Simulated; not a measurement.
The program is run on the (110) slab of NiGe (cut from a parent of space group no. 62; 16 atoms in the cell), and the run fails. The aim is a self-consistent single point with DFT, PBE, plane waves, PAW files.

Cell that was meant: a = 5.7396 Å, b = 6.3150 Å, c = 19.4439 Å, α = 90.00°, β = 90.00°, γ = 90.00°.

Part of the input:

Input:
```yaml
kpoints:
  mp_grid: { grid: [4, 4, 1] }
hamiltonian:
  xc: hse
  pseudopotentials: { paw: { folder: ./paw }, kind: paw }
scf:
  occupations: { method: fermi_dirac, width: 0.1 eV }
```

Output (repeated stretches shortened):

```
Error: YAML parse error: error: line 27 column 7: hamiltonian.xc: unknown variant `hse`, expected one of `lda`, `lda-pw`, `pw92`, `pbe`, `pbesol`, `rpbe`, `revpbe`, `blyp`, `pbe0`, `revpbe0`, `b3lyp`, `b3lyp5`, `hse06`, `wpbeh`, `hiss`, `lc_wpbe`, `cam_b3lyp`, `hf`, `r2scan`, `r2scanh`, `r2scan0`, `r2scan50`
  --> <input>:27:7
   |
25 |   mp_grid: { grid: [4, 4, 1] }
26 | hamiltonian:
27 |   xc: hse
   |       ^ hamiltonian.xc: unknown variant `hse`, expected one of `lda`, `lda-pw`, `pw92`, `pbe`, `pbesol`, `rpbe`, `revpbe`, `blyp`, `pbe0`, `revpbe0`, [...]
28 |   pseudopotentials: { paw: { folder: ./paw }, kind: paw }
29 | scf:
   |
```

### Question
From the messages shown, name the fault and mend the input.

### Answer
The fault is a value that the program does not know. The key takes a closed list of words, and names differ between codes. To fix it, use one of the words that the key accepts. The program stopped before any SCF iteration.

An input that runs soundly differs in these lines (not the only fix; some lines may just follow from the change or write a value another way):
```diff
-  xc: hse
+  xc: pbe
```

With that input, the run converged in 14 iterations: free energy E − TS (on the zero of these files) -81075.0155 eV; Fermi level (on the code's own zero) 1.57 eV; pressure averaged over the cell with its vacuum -0.42 GPa; largest force (vector length) 0.926 eV/Å (DFT, PBE, plane waves, PAW files).

On the sound input: the starting cell comes from a database of computed structures (which also holds hypothetical and non-ambient phases and stackings), without a prior relaxation at this level. The slab is cut from that crystal, and its faces are unrelaxed. Its lattice was rescaled in the plane by a random factor within 2.5 % of one. Spin polarisation is off.
